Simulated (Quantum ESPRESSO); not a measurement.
# Input and output of a self-consistent single point for CaSe (Fm-3m, 2 atoms in the cell) (Quantum ESPRESSO)

Level of theory: PBE, SSSP 1.1.2 efficiency (PBE) pseudopotentials (plane waves; Quantum ESPRESSO).

Input:

```fortran
&CONTROL
   calculation = 'scf'
   prefix = 'run'
   outdir = './work'
   pseudo_dir = './'
   tprnfor = .true.
   tstress = .true.
/
&SYSTEM
   ibrav = 0
   celldm(1) = 8.12443757
   nat = 2
   ntyp = 2
   ecutwfc = 40
   ecutrho = 320
   occupations = 'fixed'
   nbnd = 16
/
&ELECTRONS
   conv_thr = 1.0d-8
   mixing_beta = 0.7
/
ATOMIC_SPECIES
Ca    40.0780  Ca_pbe_v1.uspp.F.UPF
Se    78.9710  Se_pbe_v1.uspp.F.UPF
ATOMIC_POSITIONS {crystal}
Ca    0.00000000    0.00000000    0.00000000
Se    0.50000000    0.50000000    0.50000000
K_POINTS {automatic}
6 6 6  0 0 0
CELL_PARAMETERS {alat}
   0.00000000     0.70710678     0.70710678
   0.70710678     0.00000000     0.70710678
   0.70710678     0.70710678     0.00000000
```

Output (repeated stretches shortened):

```
     Message from routine setup:
     using ibrav=0 with symmetry is DISCOURAGED, use correct ibrav instead
     G-vector sticks info
     --------------------
     sticks:   dense  smooth     PW     G-vecs:    dense   smooth      PW
     Sum        1459     733    223                36661    12939    2229

     bravais-lattice index     =            0
     lattice parameter (alat)  =       8.1244  a.u.
     unit-cell volume          =     379.1970 (a.u.)^3
     number of atoms/cell      =            2
     number of atomic types    =            2
     number of electrons       =        16.00
     number of Kohn-Sham states=           16
     kinetic-energy cutoff     =      40.0000  Ry
     charge density cutoff     =     320.0000  Ry
     scf convergence threshold =      1.0E-08
     mixing beta               =       0.7000
     number of iterations used =            8  plain     mixing
     Exchange-correlation= SLA  PW   PBE  PBE
                           (   1   4   3   4   0   0   0)

     crystal axes: (cart. coord. in units of alat)
               a(1) = (   0.000000   0.707107   0.707107 )
               a(2) = (   0.707107   0.000000   0.707107 )
               a(3) = (   0.707107   0.707107   0.000000 )

     reciprocal axes: (cart. coord. in units 2 pi/alat)
               b(1) = ( -0.707107  0.707107  0.707107 )
               b(2) = (  0.707107 -0.707107  0.707107 )
               b(3) = (  0.707107  0.707107 -0.707107 )

     ./Ca_pbe_v1.uspp.F.UPF
     Pseudo is Ultrasoft + core correction, Zval = 10.0
     Using radial grid of  845 points,  6 beta functions with:
     Q(r) pseudized with  8 coefficients,  rinner =    1.500   1.500   1.500
                                                       1.500   1.500

     ./Se_pbe_v1.uspp.F.UPF
     Pseudo is Ultrasoft + core correction, Zval =  6.0
     Using radial grid of  877 points,  6 beta functions with:
     Q(r) pseudized with  8 coefficients,  rinner =    1.300   1.300   1.300
                                                       1.300   1.300

     atomic species   valence    mass     pseudopotential
     Ca               10.00    40.07800     Ca( 1.00)
     Se                6.00    78.97100     Se( 1.00)

     48 Sym. Ops., with inversion, found

   Cartesian axes

     site n.     atom                  positions (alat units)
         1        Ca     tau(   1) = (   0.0000000   0.0000000   0.0000000  )
         2        Se     tau(   2) = (   0.7071068   0.7071068   0.7071068  )

     number of k points=    16
                       cart. coord. in units 2pi/alat
        k(    1) = (   0.0000000   0.0000000   0.0000000), wk =   0.0092593
        k(    2) = (   0.1178511   0.1178511  -0.1178511), wk =   0.0740741
        k(    3) = (   0.2357023   0.2357023  -0.2357023), wk =   0.0740741
   [... 13 lines left out ...]

     Dense  grid:    36661 G-vectors     FFT dimensions: (  48,  48,  48)

     Smooth grid:    12939 G-vectors     FFT dimensions: (  36,  36,  36)

     Initial potential from superposition of free atoms

     starting charge      15.9945, renormalised to      16.0000

     Self-consistent Calculation

     iteration #  1     ecut=    40.00 Ry     beta= 0.70
     Davidson diagonalization with overlap
     ethr =  1.00E-02,  avg # of iterations =  4.5

     Threshold (ethr) on eigenvalues was too large:
     Diagonalizing with lowered threshold

     Davidson diagonalization with overlap
     ethr =  3.36E-04,  avg # of iterations =  1.4

     total energy              =    -118.80867965 Ry
     estimated scf accuracy    <       0.05217189 Ry

     iteration #  2     ecut=    40.00 Ry     beta= 0.70
     Davidson diagonalization with overlap
     ethr =  3.26E-04,  avg # of iterations =  2.8

     total energy              =    -118.81931648 Ry
     estimated scf accuracy    <       0.01609422 Ry

     iteration #  3     ecut=    40.00 Ry     beta= 0.70
     Davidson diagonalization with overlap
     ethr =  1.01E-04,  avg # of iterations =  3.1

     total energy              =    -118.82359077 Ry
     estimated scf accuracy    <       0.00075351 Ry

   [... 2 blocks of this kind left out ...]

     iteration #  6     ecut=    40.00 Ry     beta= 0.70
     Davidson diagonalization with overlap
     ethr =  1.15E-09,  avg # of iterations =  5.1

     total energy              =    -118.82370984 Ry
     estimated scf accuracy    <       0.00000002 Ry

     iteration #  7     ecut=    40.00 Ry     beta= 0.70
     Davidson diagonalization with overlap
     ethr =  1.02E-10,  avg # of iterations =  2.6

     End of self-consistent calculation

          k = 0.0000 0.0000 0.0000 (  1639 PWs)   bands (ev):

   -34.8381 -15.8106 -15.8106 -15.8106  -6.3299   5.1990   5.1990   5.1990
     8.1196   8.9129   8.9129   8.9129   9.4019   9.4019  14.7757  16.9629

          k = 0.1179 0.1179-0.1179 (  1609 PWs)   bands (ev):

   -34.8371 -15.8298 -15.8120 -15.8120  -6.2017   4.1079   4.8717   4.8717
     8.7114   9.2290   9.2290   9.6359  10.0028  10.0028  14.6628  16.1317

   [... 14 blocks of this kind left out ...]

     highest occupied, lowest unoccupied level (ev):     5.1990    7.3995

!    total energy              =    -118.82370984 Ry
     estimated scf accuracy    <          9.2E-11 Ry

     The total energy is the sum of the following terms:
     one-electron contribution =     -31.73463053 Ry
     hartree contribution      =      20.22304890 Ry
     xc contribution           =     -41.66116611 Ry
     ewald contribution        =     -65.65096210 Ry

     convergence has been achieved in   7 iterations

     Forces acting on atoms (cartesian axes, Ry/au):

     atom    1 type  1   force =    -0.00000000   -0.00000000   -0.00000000
     atom    2 type  2   force =    -0.00000000    0.00000000   -0.00000000

     Total force =     0.000000     Total SCF correction =     0.000000

          total   stress  (Ry/bohr**3)                   (kbar)     P=      -25.82
  -0.00017555  -0.00000000  -0.00000000          -25.82       -0.00       -0.00
  -0.00000000  -0.00017555  -0.00000000           -0.00      -25.82       -0.00
  -0.00000000  -0.00000000  -0.00017555           -0.00       -0.00      -25.82

   JOB DONE.
```

The run converged in 7 iterations.

The starting cell comes from a database of computed structures (which also holds hypothetical and non-ambient phases and stackings), without a prior relaxation at this level. Its lattice was rescaled by a random factor within 2.5 % of one.
